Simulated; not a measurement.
Levels about the gap of amorphous Si₂₄O₃₀C₈N₆H₆ (74 atoms in a cell of 1029 Å³, 2.16 g/cm³; zone centre alone, so wide bands show as single levels with stretches between that a denser mesh fills), at the geometry that PBE relaxed, where it gives 0.1 GPa on a denser mesh. The participation number counts the atoms over which a state spreads; weights are charges in smoothed Voronoi cells. The levels come from a single point, so bond lengths are those of that geometry. Method of the levels: r2SCAN, scalar-relativistic without spin-orbit coupling. Sampling: the zone centre alone; Fermi-Dirac width 0.01 eV; collinear spin, started from moments on atoms (the moments died out). At PBE the levels at the empty edge of the gap are localised (band-tail or defect states), and the nearest spread-out levels lie 1.4 eV apart at the zone centre.

It comes from a melt-quench run on a machine-learned potential (CHGNet), relaxed afterwards by DFT. O and N atoms were pushed apart under 1.9 Å during the dynamics, to hinder bonds among them. The hot cell started wider than the set density and was brought back towards it in steps. It is the lowest in DFT energy of 2 quenches. It is a model cell: composition and starting density were chosen by hand, and all elements were melted together. No dispersion term was used. Its density started from a set value of 2.20 and ended at 2.16 g/cm³. The quench (nominally 470 K/ps over its main leg) was far faster than any real one, so the model tends to hold more defects than a real film. A cell of this size samples the disorder only roughly. The volume was free in the relaxation, at fixed shape. Stress components on the final sampling reach 1.5 GPa.

```tsv
E - E(highest filled), eV	filling	spin	participation number	largest on	weight Si	weight C	weight O	weight N
-1.03	filled	up	13.9	Si, 4 neighbours	0.56	0.17	0.16	0.09
-0.84	filled	dn	20.3	C, 3 neighbours	0.36	0.26	0.24	0.11
-0.84	filled	up	20.3	C, 3 neighbours	0.36	0.26	0.24	0.11
-0.34	filled	dn	6.2	Si, 3 neighbours	0.68	0.05	0.18	0.06
-0.34	filled	up	6.2	Si, 3 neighbours	0.68	0.05	0.18	0.06
0.00	filled	up	6.9	C, 3 neighbours	0.16	0.54	0.22	0.05
0.00	filled	dn	6.9	C, 3 neighbours	0.16	0.54	0.22	0.05
1.05	empty	up	4.8	C, 3 neighbours	0.24	0.37	0.12	0.26
1.05	empty	dn	4.8	C, 3 neighbours	0.24	0.37	0.12	0.26
1.58	empty	up	16.2	Si, 3 neighbours	0.48	0.13	0.31	0.05
1.58	empty	dn	16.2	Si, 3 neighbours	0.48	0.13	0.31	0.05
1.97	empty	dn	10.1	C, 3 neighbours	0.19	0.48	0.20	0.10
1.97	empty	up	10.1	C, 3 neighbours	0.19	0.48	0.20	0.10
2.00	empty	up	15.2	Si, 3 neighbours	0.57	0.13	0.23	0.06
```

Most localised among these is the empty level at +1.05 eV, on a C atom, which has 3 neighbours (N 1.27 Å, Si 1.95 Å, Si 2.02 Å).
